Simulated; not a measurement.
Consider a periodic stack without vacuum, monoclinic HfO2 (0 0 1) on alpha cristobalite (0 0 1) (film strained to the substrate, started from cuts of the bulks and a machine-learned relaxation; slabs Si8O16 and Hf12O24, both stoichiometric): substrate slab Si8O16, film Hf12O24, surface cells [[0, 1], [-1, 0]] and [[0, 1], [-1, 0]], film strained by -2.5 and -1.5 %, outermost planes O/O and Hf/Hf as cut, which need not be the usual terminations. Its start:

```yaml
crystal:
  lattice:
    - [5.08305, 0.00000, -0.04212]
    - [0.00000, 5.08305, -0.00737]
    - [0.99688, -0.04794, 32.85124]
  atoms:
    - { symbol: Si, position: [0.14279, 0.23425, 0.16167] }
    - { symbol: Si, position: [0.80702, 0.82869, 0.05762] }
    - { symbol: Si, position: [0.64476, 0.31789, 0.10841] }
    - { symbol: Si, position: [0.23178, 0.73738, 0.21484] }
    - { symbol: O, position: [0.21050, 0.43592, 0.19779] }
    - { symbol: O, position: [0.33862, 0.30091, 0.12246] }
    - { symbol: O, position: [0.70940, 0.60450, 0.08775] }
    - { symbol: O, position: [0.84164, 0.27024, 0.14560] }
    - { symbol: O, position: [0.99463, 0.82238, 0.01981] }
    - { symbol: O, position: [0.17678, 0.93127, 0.17577] }
    - { symbol: O, position: [0.52445, 0.80244, 0.23041] }
    - { symbol: O, position: [0.68883, 0.10354, 0.07209] }
    - { symbol: Si, position: [0.14885, 0.26178, 0.38104] }
    - { symbol: Si, position: [0.72130, 0.82448, 0.26932] }
    - { symbol: Si, position: [0.65467, 0.32622, 0.32505] }
    - { symbol: Si, position: [0.24843, 0.77762, 0.43354] }
    - { symbol: O, position: [0.23455, 0.48034, 0.41464] }
    - { symbol: O, position: [0.37433, 0.24445, 0.34507] }
    - { symbol: O, position: [0.63344, 0.61249, 0.30323] }
    - { symbol: O, position: [0.87656, 0.34278, 0.35926] }
    - { symbol: O, position: [0.01701, 0.77099, 0.25110] }
    - { symbol: O, position: [0.10527, 0.97438, 0.40132] }
    - { symbol: O, position: [0.54497, 0.90330, 0.44198] }
    - { symbol: O, position: [0.72300, 0.11744, 0.28839] }
    - { symbol: Hf, position: [0.39029, 0.50627, 0.56399] }
    - { symbol: Hf, position: [0.45021, 0.02219, 0.49874] }
    - { symbol: Hf, position: [0.87767, 0.09743, 0.57179] }
    - { symbol: Hf, position: [0.95142, 0.62302, 0.64159] }
    - { symbol: O, position: [0.10228, 0.76624, 0.58135] }
    - { symbol: O, position: [0.71674, 0.93785, 0.62758] }
    - { symbol: O, position: [0.60533, 0.82520, 0.54402] }
    - { symbol: O, position: [0.13390, 0.79163, 0.48104] }
    - { symbol: O, position: [0.65956, 0.39999, 0.60570] }
    - { symbol: O, position: [0.16458, 0.30725, 0.61303] }
    - { symbol: O, position: [0.17427, 0.23494, 0.53313] }
    - { symbol: O, position: [0.66802, 0.30655, 0.52647] }
    - { symbol: Hf, position: [0.36126, 0.70684, 0.72403] }
    - { symbol: Hf, position: [0.45225, 0.18389, 0.65689] }
    - { symbol: Hf, position: [0.86188, 0.27556, 0.73820] }
    - { symbol: Hf, position: [0.93037, 0.79400, 0.80545] }
    - { symbol: O, position: [0.08865, 0.94971, 0.74828] }
    - { symbol: O, position: [0.70519, 0.12378, 0.79303] }
    - { symbol: O, position: [0.59372, 0.03339, 0.71115] }
    - { symbol: O, position: [0.21958, 0.85963, 0.66632] }
    - { symbol: O, position: [0.64337, 0.58566, 0.76548] }
    - { symbol: O, position: [0.15282, 0.48930, 0.77480] }
    - { symbol: O, position: [0.15425, 0.40033, 0.69403] }
    - { symbol: O, position: [0.66685, 0.49647, 0.68456] }
    - { symbol: Hf, position: [0.34354, 0.87407, 0.88572] }
    - { symbol: Hf, position: [0.42808, 0.35989, 0.82039] }
    - { symbol: Hf, position: [0.84459, 0.45044, 0.90402] }
    - { symbol: Hf, position: [0.90389, 0.95868, 0.95929] }
    - { symbol: O, position: [0.09731, 0.14303, 0.91307] }
    - { symbol: O, position: [0.74736, 0.30946, 0.96292] }
    - { symbol: O, position: [0.57601, 0.21359, 0.87540] }
    - { symbol: O, position: [0.19605, 0.03726, 0.83029] }
    - { symbol: O, position: [0.63643, 0.78418, 0.92695] }
    - { symbol: O, position: [0.13764, 0.67498, 0.93227] }
    - { symbol: O, position: [0.12040, 0.57152, 0.85504] }
    - { symbol: O, position: [0.63292, 0.67613, 0.84666] }
```

The start was prepared with a machine-learned potential, and the result is one local minimum, with the in-plane cell held and forces under 0.04 eV/Å; the film can end far from its bulk form.

Calculation: PBE (plane waves to 420 eV, PAW). No spin–orbit coupling; the runs are not spin-polarised; PBE gaps are too small against experiment. Its k-point mesh 5×5×1, Fermi–Dirac width 0.05 eV.

Predict the relaxed interface.


| Item | Value |
|---|---|
| period | 31.45 Å |
| heights between the nearest atoms of the two slabs at the two interfaces | 1.31 and 1.56 Å |
| Hf–O contacts across the interfaces within 1.22 times the sum of covalent radii | 3, mean 2.20 Å |
| O–Si contacts across the interfaces within 1.22 times the sum of covalent radii | 2, mean 1.65 Å |
| Hf–Si contacts across the interfaces within 1.22 times the sum of covalent radii | 2, mean 2.72 Å |
